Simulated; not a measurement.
# Ga(As,N): Ga8As7N

A 16-atom cell of Ga(As,N) started in the zinc blende structure, site fractions As 0.875, N 0.125, short-range order -0.14 among the nearest mixed sites of the first mixed sublattice (0 is random, a negative value favours unlike neighbours), space group F-43m at the end, an ordered arrangement that its symmetry holds.

The mixing enthalpy is taken against the end members in the zinc blende type (which need not be the stable form of GaN), relaxed in the same cell and mesh.

Methods: PBE (plane waves to 420 eV, PAW); HSE06 (plane waves to 420 eV, PAW). Geometries and values that name no level are of the first. Scalar-relativistic, without spin–orbit coupling; PBE gaps are too small against experiment. Its k-point mesh 4×4×4, Fermi–Dirac width 0.01 eV. HSE06 ran on meshes of its own (3×3×3); its edges and gaps are taken over the mesh and over extra points off it, mostly where PBE has its edges.

| Quantity | Value |
|---|---|
| volume per atom | 21.98 Å³ |
| As–Ga bonds (within 1.22 times the sum of covalent radii) | 2.473 Å on average, from 2.427 to 2.529 (28) |
| Ga–N bonds (within 1.22 times the sum of covalent radii) | 2.140 Å on average, from 2.140 to 2.140 (4) |
| mixing enthalpy per site of the mixed sublattice | 243 meV |
| departure of the mean lattice parameter from Vegard's line | under 0.15 %, inside the noise of the relaxations |
| PBE gap over the mesh and listed points off it | closed or nearly so |
| HSE06 gap (3×3×3 mesh) | closed |

```
CELL_PARAMETERS angstrom
      0.00000     5.60237     5.60237
      5.60237     0.00000     5.60237
      5.60237     5.60237     0.00000
ATOMIC_POSITIONS crystal
  Ga 0.99895 0.00314 0.99895
  Ga 0.95585 0.01472 0.51472
  Ga 0.99895 0.49895 0.99895
  Ga 0.99895 0.49895 0.50314
  Ga 0.51472 0.01472 0.95585
  Ga 0.51472 0.01472 0.51472
  Ga 0.50314 0.49895 0.99895
  Ga 0.51472 0.45585 0.51472
  As 0.12616 0.12384 0.12616
  As 0.12616 0.12384 0.62384
  As 0.12500 0.62500 0.12500
  As 0.12616 0.62616 0.62384
  As 0.62384 0.12384 0.12616
  N  0.62500 0.12500 0.62500
  As 0.62384 0.62616 0.12616
  As 0.62384 0.62616 0.62384
```
